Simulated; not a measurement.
Cell and atoms of liquid or glassy (it is in mid-quench) Ti10Al12O38: The frame is taken from the quench, at a set temperature of 2175 K (mean kinetic temperature of the ramp that ends there 2322 K), run with the CHGNet potential and a short-range wall. O atoms were pushed apart under 1.9 Å during the dynamics, to hinder bonds among them. The volume is set by the preparation, not predicted. It is a model cell: composition and starting density were chosen by hand, and all elements were melted together. The stretch lasted under a few ps.

```
Al6Ti5O19
1.0
    9.05643     0.00000     0.00000
    0.00000     9.05643     0.00000
    0.00000     0.00000     9.05643
Ti Al O
10 12 38
Direct
  0.16216   0.65265   0.94280
  0.72575   0.40361   0.37856
  0.05511   0.86379   0.28322
  0.47364   0.50324   0.47835
  0.59666   0.29042   0.80162
  0.25007   0.14501   0.72973
  0.06703   0.44237   0.60660
  0.05949   0.17730   0.39428
  0.76441   0.57761   0.82657
  0.22110   0.25802   0.02305
  0.32026   0.92146   0.06829
  0.44067   0.76459   0.73605
  0.56609   0.08824   0.22103
  0.24691   0.50476   0.26682
  0.66381   0.89312   0.94096
  0.30766   0.88471   0.46796
  0.72303   0.77395   0.41117
  0.75304   0.01240   0.60657
  0.81888   0.30261   0.06912
  0.88446   0.65452   0.13450
  0.99209   0.03295   0.01094
  0.00574   0.75519   0.64099
  0.43500   0.19431   0.76258
  0.12425   0.62636   0.73163
  0.35515   0.72901   0.90836
  0.91735   0.57601   0.66454
  0.30453   0.93436   0.70159
  0.21968   0.47333   0.96946
  0.39027   0.19234   0.12795
  0.74165   0.08328   0.00944
  0.59428   0.90248   0.74742
  0.72119   0.18481   0.69621
  0.52148   0.91482   0.07755
  0.80780   0.81612   0.56839
  0.73128   0.36931   0.91140
  0.99039   0.24670   0.99297
  0.23797   0.45400   0.51572
  0.93034   0.90365   0.83695
  0.55261   0.32176   0.48925
  0.30093   0.88034   0.27826
  0.41581   0.54033   0.28802
  0.64975   0.60570   0.45115
  0.71393   0.72084   0.99748
  0.58143   0.52900   0.73615
  0.13409   0.33836   0.24395
  0.40837   0.72819   0.52460
  0.91572   0.06028   0.48640
  0.12237   0.85789   0.06407
  0.22817   0.11976   0.49343
  0.20985   0.08679   0.92986
  0.10371   0.65373   0.20057
  0.10072   0.84418   0.49202
  0.69392   0.20983   0.23720
  0.86427   0.79908   0.24344
  0.98962   0.05531   0.22881
  0.87784   0.40985   0.49814
  0.62036   0.96997   0.40510
  0.09227   0.26139   0.67261
  0.79634   0.50331   0.21222
  0.94510   0.59419   0.94340
```

Method: PBE, scalar-relativistic without spin-orbit coupling (plane waves to 420 eV, PAW). Sampling: the zone centre alone; Fermi-Dirac width 0.1 eV; no spin polarisation.

### Question
What static pressure (without the ions' kinetic part) does the frame have on this sampling and cutoff?

### Answer
-3.83 GPa

### Question
Give the DFT forces beside those of the CHGNet potential, and the mean absolute difference of the components.

### Answer

```json
[
 {"atom": "Ti1", "Fx": "-1.46", "Fy": "0.88", "Fz": "-1.52", "Fx CHGNet": "-1.22", "Fy CHGNet": "0.79", "Fz CHGNet": "-1.34"},
 {"atom": "Ti2", "Fx": "0.70", "Fy": "-1.52", "Fz": "-0.17", "Fx CHGNet": "0.56", "Fy CHGNet": "-1.16", "Fz CHGNet": "0.80"},
 {"atom": "Ti3", "Fx": "2.14", "Fy": "-0.85", "Fz": "0.43", "Fx CHGNet": "2.06", "Fy CHGNet": "-0.40", "Fz CHGNet": "0.45"},
 {"atom": "Ti4", "Fx": "-2.93", "Fy": "2.41", "Fz": "1.39", "Fx CHGNet": "-2.54", "Fy CHGNet": "2.23", "Fz CHGNet": "1.55"},
 {"atom": "Ti5", "Fx": "1.63", "Fy": "-0.32", "Fz": "-4.42", "Fx CHGNet": "1.27", "Fy CHGNet": "-0.42", "Fz CHGNet": "-4.44"},
 {"atom": "Ti6", "Fx": "0.33", "Fy": "-5.68", "Fz": "-3.97", "Fx CHGNet": "0.59", "Fy CHGNet": "-4.69", "Fz CHGNet": "-3.07"},
 {"atom": "Ti7", "Fx": "-0.58", "Fy": "1.52", "Fz": "1.16", "Fx CHGNet": "-0.69", "Fy CHGNet": "1.56", "Fz CHGNet": "0.80"},
 {"atom": "Ti8", "Fx": "-0.69", "Fy": "-1.36", "Fz": "1.66", "Fx CHGNet": "-0.90", "Fy CHGNet": "-1.65", "Fz CHGNet": "1.66"},
 {"atom": "Ti9", "Fx": "1.38", "Fy": "0.93", "Fz": "0.55", "Fx CHGNet": "1.42", "Fy CHGNet": "0.91", "Fz CHGNet": "0.23"},
 {"atom": "Ti10", "Fx": "-0.20", "Fy": "4.41", "Fz": "4.94", "Fx CHGNet": "0.11", "Fy CHGNet": "4.28", "Fz CHGNet": "4.53"},
 {"atom": "Al11", "Fx": "1.10", "Fy": "-1.29", "Fz": "0.89", "Fx CHGNet": "0.90", "Fy CHGNet": "-0.94", "Fz CHGNet": "0.70"},
 {"atom": "Al12", "Fx": "-0.21", "Fy": "2.31", "Fz": "-1.94", "Fx CHGNet": "-0.33", "Fy CHGNet": "2.47", "Fz CHGNet": "-1.79"},
 {"atom": "Al13", "Fx": "-2.21", "Fy": "-4.59", "Fz": "-0.95", "Fx CHGNet": "-2.65", "Fy CHGNet": "-4.57", "Fz CHGNet": "-1.17"},
 {"atom": "Al14", "Fx": "-7.50", "Fy": "-0.95", "Fz": "-0.59", "Fx CHGNet": "-7.31", "Fy CHGNet": "-0.93", "Fz CHGNet": "-0.38"},
 {"atom": "Al15", "Fx": "0.61", "Fy": "3.46", "Fz": "-0.63", "Fx CHGNet": "0.59", "Fy CHGNet": "3.48", "Fz CHGNet": "-0.84"},
 {"atom": "Al16", "Fx": "-0.40", "Fy": "0.83", "Fz": "2.64", "Fx CHGNet": "-0.64", "Fy CHGNet": "0.75", "Fz CHGNet": "2.74"},
 {"atom": "Al17", "Fx": "-1.33", "Fy": "3.60", "Fz": "-1.96", "Fx CHGNet": "-1.19", "Fy CHGNet": "3.38", "Fz CHGNet": "-2.09"},
 {"atom": "Al18", "Fx": "-0.24", "Fy": "-1.52", "Fz": "-0.94", "Fx CHGNet": "-0.38", "Fy CHGNet": "-1.26", "Fz CHGNet": "-0.94"},
 {"atom": "Al19", "Fx": "-1.01", "Fy": "-2.43", "Fz": "1.32", "Fx CHGNet": "-0.84", "Fy CHGNet": "-2.57", "Fz CHGNet": "1.31"},
 {"atom": "Al20", "Fx": "0.53", "Fy": "-2.55", "Fz": "-4.33", "Fx CHGNet": "0.71", "Fy CHGNet": "-2.41", "Fz CHGNet": "-4.37"},
 {"atom": "Al21", "Fx": "-2.07", "Fy": "-0.78", "Fz": "-2.47", "Fx CHGNet": "-1.80", "Fy CHGNet": "-0.80", "Fz CHGNet": "-2.11"},
 {"atom": "Al22", "Fx": "-2.38", "Fy": "2.68", "Fz": "1.47", "Fx CHGNet": "-2.24", "Fy CHGNet": "2.55", "Fz CHGNet": "1.27"},
 {"atom": "O23", "Fx": "-2.38", "Fy": "0.26", "Fz": "0.74", "Fx CHGNet": "-2.43", "Fy CHGNet": "0.16", "Fz CHGNet": "0.45"},
 {"atom": "O24", "Fx": "4.13", "Fy": "0.63", "Fz": "1.35", "Fx CHGNet": "3.88", "Fy CHGNet": "0.90", "Fz CHGNet": "1.14"},
 {"atom": "O25", "Fx": "-0.51", "Fy": "0.83", "Fz": "0.81", "Fx CHGNet": "-0.31", "Fy CHGNet": "0.75", "Fz CHGNet": "0.80"},
 {"atom": "O26", "Fx": "-5.07", "Fy": "0.76", "Fz": "1.23", "Fx CHGNet": "-5.03", "Fy CHGNet": "0.79", "Fz CHGNet": "1.41"},
 {"atom": "O27", "Fx": "-0.53", "Fy": "1.22", "Fz": "-1.32", "Fx CHGNet": "-0.72", "Fy CHGNet": "0.87", "Fz CHGNet": "-1.49"},
 {"atom": "O28", "Fx": "1.44", "Fy": "-3.71", "Fz": "1.05", "Fx CHGNet": "1.36", "Fy CHGNet": "-3.18", "Fz CHGNet": "1.28"},
 {"atom": "O29", "Fx": "-0.57", "Fy": "-0.37", "Fz": "-0.26", "Fx CHGNet": "-0.55", "Fy CHGNet": "-0.62", "Fz CHGNet": "-0.25"},
 {"atom": "O30", "Fx": "0.80", "Fy": "-0.93", "Fz": "-0.61", "Fx CHGNet": "0.99", "Fy CHGNet": "-0.89", "Fz CHGNet": "-0.61"},
 {"atom": "O31", "Fx": "0.54", "Fy": "-1.22", "Fz": "1.37", "Fx CHGNet": "0.78", "Fy CHGNet": "-1.03", "Fz CHGNet": "1.32"},
 {"atom": "O32", "Fx": "-0.64", "Fy": "0.26", "Fz": "0.25", "Fx CHGNet": "-0.45", "Fy CHGNet": "-0.08", "Fz CHGNet": "0.22"},
 {"atom": "O33", "Fx": "-1.90", "Fy": "1.99", "Fz": "1.08", "Fx CHGNet": "-1.88", "Fy CHGNet": "1.96", "Fz CHGNet": "1.08"},
 {"atom": "O34", "Fx": "2.24", "Fy": "0.40", "Fz": "1.91", "Fx CHGNet": "2.38", "Fy CHGNet": "0.39", "Fz CHGNet": "2.25"},
 {"atom": "O35", "Fx": "2.27", "Fy": "3.49", "Fz": "2.88", "Fx CHGNet": "2.48", "Fy CHGNet": "3.73", "Fz CHGNet": "3.21"},
 {"atom": "O36", "Fx": "1.45", "Fy": "-1.12", "Fz": "0.95", "Fx CHGNet": "1.14", "Fy CHGNet": "-1.24", "Fz CHGNet": "0.76"},
 {"atom": "O37", "Fx": "1.28", "Fy": "0.82", "Fz": "-2.13", "Fx CHGNet": "1.75", "Fy CHGNet": "1.01", "Fz CHGNet": "-2.53"},
 {"atom": "O38", "Fx": "0.60", "Fy": "0.67", "Fz": "0.00", "Fx CHGNet": "0.23", "Fy CHGNet": "0.76", "Fz CHGNet": "0.04"},
 {"atom": "O39", "Fx": "0.52", "Fy": "1.55", "Fz": "-0.85", "Fx CHGNet": "0.51", "Fy CHGNet": "1.18", "Fz CHGNet": "-0.75"},
 {"atom": "O40", "Fx": "-1.23", "Fy": "1.14", "Fz": "-1.65", "Fx CHGNet": "-1.18", "Fy CHGNet": "1.25", "Fz CHGNet": "-1.70"},
 {"atom": "O41", "Fx": "4.32", "Fy": "0.00", "Fz": "0.33", "Fx CHGNet": "4.12", "Fy CHGNet": "-0.10", "Fz CHGNet": "-0.11"},
 {"atom": "O42", "Fx": "0.38", "Fy": "-2.69", "Fz": "-1.30", "Fx CHGNet": "0.41", "Fy CHGNet": "-2.46", "Fz CHGNet": "-1.34"},
 {"atom": "O43", "Fx": "0.93", "Fy": "-2.67", "Fz": "-0.97", "Fx CHGNet": "1.05", "Fy CHGNet": "-3.03", "Fz CHGNet": "-1.00"},
 {"atom": "O44", "Fx": "-0.48", "Fy": "-0.50", "Fz": "0.18", "Fx CHGNet": "-0.13", "Fy CHGNet": "-0.46", "Fz CHGNet": "0.32"},
 {"atom": "O45", "Fx": "0.74", "Fy": "-0.46", "Fz": "-0.11", "Fx CHGNet": "0.89", "Fy CHGNet": "-0.34", "Fz CHGNet": "-0.15"},
 {"atom": "O46", "Fx": "0.37", "Fy": "-0.87", "Fz": "2.69", "Fx CHGNet": "0.35", "Fy CHGNet": "-0.71", "Fz CHGNet": "2.60"},
 {"atom": "O47", "Fx": "0.79", "Fy": "2.75", "Fz": "0.18", "Fx CHGNet": "0.88", "Fy CHGNet": "2.68", "Fz CHGNet": "0.14"},
 {"atom": "O48", "Fx": "0.01", "Fy": "2.38", "Fz": "-0.94", "Fx CHGNet": "0.20", "Fy CHGNet": "2.31", "Fz CHGNet": "-0.96"},
 {"atom": "O49", "Fx": "-0.12", "Fy": "-0.71", "Fz": "-1.12", "Fx CHGNet": "0.04", "Fy CHGNet": "-0.67", "Fz CHGNet": "-1.16"},
 {"atom": "O50", "Fx": "-0.38", "Fy": "-1.95", "Fz": "-0.17", "Fx CHGNet": "-0.64", "Fy CHGNet": "-2.65", "Fz CHGNet": "0.04"},
 {"atom": "O51", "Fx": "0.06", "Fy": "-2.22", "Fz": "1.21", "Fx CHGNet": "-0.04", "Fy CHGNet": "-2.23", "Fz CHGNet": "1.13"},
 {"atom": "O52", "Fx": "0.80", "Fy": "-1.25", "Fz": "-1.41", "Fx CHGNet": "0.79", "Fy CHGNet": "-1.22", "Fz CHGNet": "-1.40"},
 {"atom": "O53", "Fx": "4.27", "Fy": "6.77", "Fz": "0.78", "Fx CHGNet": "4.38", "Fy CHGNet": "6.81", "Fz CHGNet": "0.52"},
 {"atom": "O54", "Fx": "-1.95", "Fy": "1.30", "Fz": "3.25", "Fx CHGNet": "-2.05", "Fy CHGNet": "1.57", "Fz CHGNet": "3.39"},
 {"atom": "O55", "Fx": "2.02", "Fy": "-0.09", "Fz": "-1.67", "Fx CHGNet": "1.91", "Fy CHGNet": "-0.18", "Fz CHGNet": "-1.70"},
 {"atom": "O56", "Fx": "1.23", "Fy": "-2.27", "Fz": "-1.97", "Fx CHGNet": "0.41", "Fy CHGNet": "-2.56", "Fz CHGNet": "-2.43"},
 {"atom": "O57", "Fx": "-0.03", "Fy": "-0.81", "Fz": "-0.67", "Fx CHGNet": "0.08", "Fy CHGNet": "-1.09", "Fz CHGNet": "-0.50"},
 {"atom": "O58", "Fx": "-0.69", "Fy": "0.12", "Fz": "1.39", "Fx CHGNet": "-0.75", "Fy CHGNet": "-0.45", "Fz CHGNet": "1.66"},
 {"atom": "O59", "Fx": "0.09", "Fy": "-2.44", "Fz": "-0.82", "Fx CHGNet": "0.04", "Fy CHGNet": "-2.28", "Fz CHGNet": "-1.18"},
 {"atom": "O60", "Fx": "0.01", "Fy": "-0.25", "Fz": "1.77", "Fx CHGNet": "-0.37", "Fy CHGNet": "-0.24", "Fz CHGNet": "1.98"}
]
```
(forces in eV/Å)
Mean absolute difference 0.183 eV/Å against an r.m.s. DFT component of 1.96 eV/Å.
